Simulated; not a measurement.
Defect migration in TiO2 (Pbca): O vacancy, charge state +2. Computed with PBE, PAW (plane waves to 420 eV).

Settings: 96 host sites, the relaxed PBE lattice, the Γ point alone, smearing 0.01 eV, spin-restricted, no image-charge correction. Static, classical nuclei. The charge state is imposed; whether it is stable for some Fermi level was not computed. Forms of the defect that were not tried may lie lower. The start lies 0.45 eV above the lowest site run (PBE).

Image 4 of the converged band (one O atom jumps into the vacancy from a nearby O site), 0.56 eV above the start, with the true forces in eV/Å:

```xyz
95
Lattice="10.340 0.000 0.000 0.000 9.258 0.000 0.000 0.000 11.008" Properties=species:S:1:pos:R:3:forces:R:3 pbc="T T T"
Ti     0.737     3.424     2.361    0.0972   -0.0886    0.0004
Ti     0.717     3.409     7.728   -0.0093    0.0073    0.0008
Ti     5.830     3.412     2.262   -0.0122    0.0184   -0.0098
Ti     5.966     3.451     7.817    0.0110   -0.0047    0.0011
Ti     4.437     5.794     3.254    0.0065   -0.0020   -0.0081
Ti     4.496     6.027     8.853   -0.0011   -0.0087   -0.0211
Ti     9.591     5.815     3.251   -0.0098   -0.0879   -0.0427
Ti     9.635     5.793     8.760   -0.0196   -0.0264    0.0174
Ti     1.887     5.833     5.001   -0.0165   -0.0228   -0.0029
Ti     1.838     5.841    10.507   -0.0053   -0.0279    0.0183
Ti     7.027     5.790     5.012   -0.0061   -0.0053   -0.0055
Ti     7.089     5.775    10.529   -0.0124    0.0029    0.0037
Ti     3.375     3.511     0.363   -0.0273    0.0091    0.0202
Ti     3.433     3.684     6.273    0.0146    0.0152    0.0111
Ti     8.489     3.405     0.524    0.0224    0.0288    0.0172
Ti     8.506     3.414     5.992    0.0011    0.0030   -0.0040
Ti     3.381     1.048     3.279   -0.0094    0.0361   -0.0980
Ti     3.315     1.182     8.767    0.0019    0.0022    0.0104
Ti     8.320     1.190     3.194    0.0257    0.0593   -0.0079
Ti     8.489     1.197     8.778   -0.0138   -0.0102    0.0203
Ti     1.817     8.011     2.249   -0.0107    0.0044    0.0093
Ti     1.850     8.151     7.697    0.0247   -0.0419    0.0421
Ti     7.004     8.018     2.267    0.0205   -0.0123    0.0216
Ti     7.098     8.093     7.769   -0.0143    0.0138    0.0079
Ti     4.448     8.086     0.508    0.0265    0.0047   -0.0439
Ti     4.484     8.026     6.021   -0.0250    0.0269   -0.0063
Ti     9.583     8.085     0.510    0.0066    0.0116    0.0093
Ti     9.638     7.955     6.067   -0.0182   -0.0949    0.0505
Ti     0.471     1.048     4.833   -0.1460   -0.0987    0.0852
Ti     0.719     1.204    10.529    0.0043   -0.0055    0.0100
Ti     5.865     1.240     5.056    0.0042    0.0111   -0.0062
Ti     5.887     1.197    10.511    0.0168    0.0208    0.0189
O      2.432     2.492     7.553   -0.0005    0.0059   -0.0003
O      7.523     2.475     2.102    0.0002   -0.0026    0.0014
O      7.592     2.513     7.667    0.0058    0.0019   -0.0030
O      2.758     6.734     3.336   -0.0171    0.0285    0.0105
O      2.765     6.781     8.916    0.0085    0.0025    0.0033
O      7.908     6.740     3.349   -0.0190    0.0093    0.0046
O      7.974     6.755     8.838    0.0077   -0.0069    0.0078
O      0.167     6.767     4.905    0.0108   -0.0014    0.0235
O      0.192     6.719    10.428   -0.0106   -0.0021    0.0081
O      5.336     6.773     4.895    0.0003    0.0047    0.0012
O      5.356     6.772    10.411    0.0072    0.0015    0.0126
O      4.997     2.476     0.615    0.0011   -0.0036    0.0037
O      4.951     2.539     6.132   -0.0050    0.0058    0.0046
O     10.176     2.488     0.619    0.0193   -0.0009    0.0065
O     10.192     2.498     6.022   -0.0212   -0.0044    0.0294
O      5.003     2.089     3.362    0.0239    0.0044    0.0075
O      4.981     2.165     8.874   -0.0010    0.0021   -0.0028
O      9.992     2.091     3.333    0.0151   -0.0332    0.0383
O     10.171     2.124     8.841    0.0053    0.0057    0.0030
O      0.157     7.119     2.147    0.0202    0.0261    0.0148
O      0.186     7.127     7.650    0.0132   -0.0162    0.0256
O      5.308     7.113     2.143   -0.0005    0.0002    0.0053
O      5.360     7.172     7.650   -0.0099    0.0061    0.0081
O      2.747     7.086     0.623   -0.0178    0.0245    0.0280
O      2.778     7.138     6.117    0.0044    0.0048    0.0045
O      7.928     7.121     0.596    0.0037   -0.0015    0.0020
O      7.943     7.124     6.094   -0.0099   -0.0236    0.0171
O      2.196     2.464     3.161    0.1492    0.1250   -0.5067
O      2.415     2.109    10.465   -0.0088   -0.0074   -0.0099
O      7.537     2.121     4.913    0.0049    0.0066    0.0052
O      7.581     2.123    10.408    0.0019   -0.0108    0.0037
O      4.113     0.180     4.795   -0.0080    0.0166   -0.0079
O      4.225     0.089    10.168   -0.0068   -0.0107    0.0095
O      9.335     0.051     4.677   -0.0651   -0.0609    0.0438
O      9.392     0.092    10.189    0.0062   -0.0013    0.0064
O      0.925     9.153     0.827   -0.0006    0.0070    0.0084
O      0.937     9.178     6.296   -0.0016   -0.0438    0.0441
O      6.082     9.141     0.810   -0.0069   -0.0125    0.0094
O      6.109     9.165     6.312    0.0009   -0.0005    0.0012
O      3.465     9.200     1.854    0.0272   -0.0089    0.0126
O      3.539     9.159     7.470    0.0027   -0.0021   -0.0026
O      8.652     9.136     1.923    0.0038   -0.0025    0.0031
O      8.702     9.168     7.444   -0.0048   -0.0111    0.0190
O      1.656     0.001     3.656    0.0187    0.1130   -0.0157
O      1.631     0.132     9.049    0.0003   -0.0022    0.0130
O      6.738     0.065     3.567    0.0005    0.0135    0.0034
O      6.811     0.104     9.071   -0.0020   -0.0023   -0.0018
O      1.736     4.376     0.886   -0.0224    0.0605   -0.0433
O      1.639     4.549     6.320   -0.0040   -0.0114    0.0040
O      6.814     4.526     0.825    0.0037    0.0029   -0.0043
O      6.804     4.530     6.330    0.0040   -0.0022   -0.0117
O      3.517     4.738     4.709   -0.0086   -0.0140   -0.0019
O      3.558     4.731    10.126    0.0070    0.0164    0.0068
O      8.681     4.725     4.694   -0.0020   -0.0047    0.0130
O      8.718     4.716    10.210    0.0071   -0.0046   -0.0118
O      0.902     4.766     3.602   -0.0192    0.0040    0.0057
O      0.967     4.700     9.062    0.0015    0.0009    0.0031
O      6.090     4.715     3.573   -0.0099    0.0049    0.0028
O      6.137     4.755     9.091    0.0027    0.0056    0.0033
O      4.191     4.466     1.948    0.0154    0.0256    0.0017
O      4.274     4.659     7.474   -0.0006    0.0096    0.0117
O      9.388     4.489     1.981   -0.0524    0.0192   -0.0145
O      9.408     4.505     7.431    0.0050    0.0071    0.0128
```
